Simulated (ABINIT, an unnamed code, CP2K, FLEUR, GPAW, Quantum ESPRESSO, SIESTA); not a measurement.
**One structure in several programs: Be (P1, 4 atoms in the cell)**

Self-consistent single point, at a second geometry (atoms moved at random). First geometry:

```yaml
crystal:
  lattice:
    - [2.32154, 0.00000, 0.00000]
    - [-1.16077, 2.01052, 0.00000]
    - [0.00000, 0.00000, 7.46958]
  atoms:
    - { symbol: Be, position: [0.00000, 0.00000, 0.00000] }
    - { symbol: Be, position: [0.00000, 0.00000, 0.50000] }
    - { symbol: Be, position: [0.33333, 0.66667, 0.25000] }
    - { symbol: Be, position: [0.66667, 0.33333, 0.75000] }
```

Second geometry:
```
Be
1.0
    2.32154     0.00000     0.00000
   -1.16077     2.01052     0.00000
    0.00000     0.00000     7.46958
Be
4
Cartesian
  0.02520   0.02019  -0.01454
 -0.01198  -0.01590   3.78631
 -0.03322   1.31241   1.88869
  1.18077   0.69382   5.54391
```

Shared settings, as the unnamed code writes them: kpoints.mp_grid.grid = 16 16 5; scf.occupations.method = gaussian; scf.occupations.width = 0.02 Ry. Potentials and cutoffs stand in the table.

| code | model | ΔF from the first geometry (meV/atom) | pressure (GPa) | largest force (eV/Å) | cutoff |
|---|---|---|---|---|---|
| GPAW | PBE, GPAW PAW datasets PBE (gpaw-data 1.0.1) | 8.2 | -8.82 | 0.529 | 850 eV |
| Quantum ESPRESSO | PBE, GBRV 1.5 ultrasoft (PBE) pseudopotentials | 7.8 | -10.12 | 0.518 | 40 Ry |
| FLEUR | PBE, all-electron FLAPW (FLEUR), scalar-relativistic valence | – | – | 0.515 | Kmax 4 1/bohr |
| unnamed code | PBE, PAW files | 8.0 | -10.03 | 0.513 | default |
| SIESTA | GGA PBE, numerical atomic orbitals DZP, PseudoDojo PBE standard norm-conserving potentials (rewritten from UPF to PSML) | 9.7 | -10.91 | 0.643 | grid 400 Ry |
| ABINIT | PBE, norm-conserving pseudopotentials (PseudoDojo nc-sr-05 PBE standard) | 8.2 | -9.39 | 0.525 | 44 Ha |
| CP2K | PBE, GPW, DZVP-MOLOPT-SR-GTH basis, GTH-PBE potentials (GTH_POTENTIALS) | 8.1 | -10.11 | 0.500 | grid 600 Ry |

Size of the force on each atom (eV/Å): Sizes of forces hide their directions.

```
code                Be1    Be2    Be3    Be4
----------------  -----  -----  -----  -----
GPAW              0.115  0.468  0.134  0.529
Quantum ESPRESSO  0.122  0.457  0.127  0.518
FLEUR             0.115  0.455  0.133  0.515
unnamed           0.114  0.453  0.134  0.513
SIESTA            0.125  0.547  0.155  0.643
ABINIT            0.115  0.465  0.134  0.525
CP2K              0.120  0.436  0.138  0.500
```

A dash marks a value that a program does not give, or that is left out as unsure.

The spread over the programs that give each value: ΔF from the first geometry within 1.9 meV/atom; pressure within 2.09 GPa; largest force within 0.143 eV/Å.

SIESTA and CP2K use small atom-centred bases, whose incompleteness enters pressures, forces and empty levels differently from a plane-wave cutoff. FLEUR treats all electrons, but the usual bases taken here (sphere radii, linearisation, local orbitals, empty states) were not tested for convergence, so the values are no reference for the others. The unnamed code's pressure is given at a fixed set of plane waves, as the other plane-wave codes print theirs; with its correction for the finite basis it is -10.00 GPa. In the pressure, SIESTA (by 1.20) lies more than 1 GPa from the median of the plane-wave programs. In the force vectors, SIESTA (by 0.122) lies more than 0.08 eV/Å from the median of the plane-wave programs.

The starting cell was generated: these elements placed on a structure prototype, without a prior relaxation; it need not be a known phase or ordering of this composition. Its lattice was rescaled by a random factor within 2.5 % of one. For this run, on top of that: atoms moved at random.

Keys are those of the unnamed code.
